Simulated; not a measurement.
The starting structures come from a database of crystals and need not be the phases stable at ambient conditions.

# Evanescent states of Li₂PdF₆ (P4_2/mnm, not sure to be the ambient phase, 18 atoms a cell, 10.5 Å³ an atom) along the normal of (001)

Computed with r2SCAN (plane waves, PAW).

No gap correction and no spin-orbit coupling; mid-gap values are interpolated between computed energies.

Energies count from the valence-band top; κ is the least over a 8×8 mesh across the current.

| E (eV) | κ (1/Å) | where |
|---|---|---|
| 0.07 | 0.332 | Γ |
| 0.20 | 0.412 | Γ |
| 0.33 | 0.458 | Γ |
| 0.46 | 0.491 | Γ |
| 0.58 | (withheld) | Γ |
| 0.71 | (withheld) | Γ |
| 0.84 | (withheld) | Γ |
| 0.97 | (withheld) | Γ |
| 1.10 | (withheld) | Γ |
| 1.24 | (withheld) | Γ |
| 1.36 | (withheld) | Γ |
| 1.50 | (withheld) | Γ |
| 1.62 | (withheld) | Γ |
| 1.75 | (withheld) | off Γ |
| 1.89 | (withheld) | off Γ |
| 2.02 | 0.516 | off Γ |
| 2.15 | 0.493 | off Γ |
| 2.27 | 0.463 | off Γ |
| 2.40 | 0.334 | Γ |

**Question.** Some entries are withheld; supply them.

**Answer.** 
- 0.58, κ (1/Å): 0.515
- 0.71, κ (1/Å): 0.532
- 0.84, κ (1/Å): 0.545
- 0.97, κ (1/Å): 0.554
- 1.10, κ (1/Å): 0.560
- 1.24, κ (1/Å): 0.564
- 1.36, κ (1/Å): 0.564
- 1.50, κ (1/Å): 0.562
- 1.62, κ (1/Å): 0.557
- 1.75, κ (1/Å): 0.548
- 1.89, κ (1/Å): 0.534
